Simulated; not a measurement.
Fluorite PbF2 (high-temperature phase), treated with G0W0@PBEsol (plane waves, hard PAW, contour deformation, complete-basis limit).

Numerical settings: largest k mesh 8×8×8 (not extrapolated in the mesh).

The cell has the measured lattice: a = 5.9306 Å, b = 5.9306 Å, c = 5.9306 Å, α = 90.00°, β = 90.00°, γ = 90.00°.

Question: Give the computed band gap.

Answer: 
* **band gap**: 6.77 eV

Note: filled d or f shells below the valence bands can shift G0W0 gaps through exchange with them, which wasn't tested here; the correction to the complete basis was taken at k points off the band edges; cell and atoms aren't relaxed at this level; the gap holds a correction of +0.54 eV to the complete basis, taken at k points off the band edges.

Spin–orbit coupling is not included; with these elements it can move the gap by several tenths of an eV or more.

Static lattice: no zero-point or thermal effects.
